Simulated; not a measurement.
MoS2, element substitutions

Take MoS₂ in the 3R-MoS2 type structure (space group R3m, No. 160; a = 3.175 Å, c = 18.586 Å (hexagonal axes); layered, stacked along the Cartesian z axis) as the base.

Each row replaces one element on all its sites; cell and atoms are relaxed.

All numbers come from DFT with r2SCAN+rVV10, PAW potentials and a 500 eV plane-wave cutoff, without spin-orbit coupling, earlier PAW set.

```json
[
 {"variant": "base", "density": "4.91 g/cm³", "shortest interatomic distance": "2.403 Å", "band gap": "1.02 eV"},
 {"variant": "Mo → Si", "density": "2.83 g/cm³", "shortest interatomic distance": "2.359 Å", "band gap": "0.33 eV"},
 {"variant": "Mo → Re", "density": "7.66 g/cm³", "shortest interatomic distance": "2.390 Å", "band gap": "zero"},
 {"variant": "Mo → Ir", "density": "7.99 g/cm³", "shortest interatomic distance": "2.346 Å", "band gap": "zero"},
 {"variant": "Mo → W", "density": "7.57 g/cm³", "shortest interatomic distance": "2.407 Å", "band gap": "1.16 eV"}
]
```

The magnetic state is the one reached from the starting moments; the real material's order can differ, and small cells can't hold many antiferromagnetic ones. With W present, leaving out spin-orbit coupling can change the band edges. Stability against distortions was not tested. As relaxed here, SiS2, ReS2 and IrS2 are hypothetical phases, not in the database extracts checked. Spin-polarised in the final run: ReS2; the other runs are not. An odd electron count without spin: IrS2. IrS2 changed shape or symmetry markedly on relaxing and may have left the parent's structure type. IrS2 has a high density of states at the Fermi level and may be magnetic at this level.
